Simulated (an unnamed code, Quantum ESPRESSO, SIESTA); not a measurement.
CsCaH3 (Pm-3m, 5 atoms in the cell) computed with different codes at matched settings

Relaxation of cell and atoms.

```
CsCaH3
1.0
    4.62119     0.00000     0.00000
    0.00000     4.62119     0.00000
    0.00000     0.00000     4.62119
Cs Ca H
1 1 3
Direct
  0.00000   0.00000   0.00000
  0.50000   0.50000   0.50000
  0.50000   0.00000   0.50000
  0.00000   0.50000   0.50000
  0.50000   0.50000   0.00000
```

Shared settings, as the unnamed code writes them: kpoints.mp_grid.grid = 6 6 6; scf.occupations.method = fermi_dirac; scf.occupations.width = 0.0007 Ry. Potentials and cutoffs stand in the table.

```json
[
 {"code": "Quantum ESPRESSO", "model": "PBEsol, PseudoDojo standard norm-conserving (PBESOL) pseudopotentials", "final volume (Å³/atom)": "18.69", "gap on the mesh (eV)": "2.883", "cutoff": "75 Ry"},
 {"code": "SIESTA", "model": "GGA PBEsol, numerical atomic orbitals DZP, PseudoDojo PBEsol standard norm-conserving potentials (rewritten from UPF to PSML)", "final volume (Å³/atom)": "20.93", "gap on the mesh (eV)": "4.208", "cutoff": "grid 400 Ry"},
 {"code": "unnamed code", "model": "PBEsol, default PAW files made with PBE", "final volume (Å³/atom)": "18.72", "gap on the mesh (eV)": "2.883", "cutoff": "30.9 Ry"}
]
```

Gaps are read on the mesh.

The spread over the programs that give each value: final volume within 2.24 Å³/atom; gap on the mesh within 1.325 eV.

SIESTA uses small atom-centred bases, whose incompleteness enters pressures, forces and empty levels differently from a plane-wave cutoff. The programs treat the finite-basis stress differently while the cell relaxes: the unnamed code adds an estimate of it.

The starting cell comes from a database of computed structures (which also holds hypothetical and non-ambient phases and stackings), without a prior relaxation at this level.

Keys are those of the unnamed code.
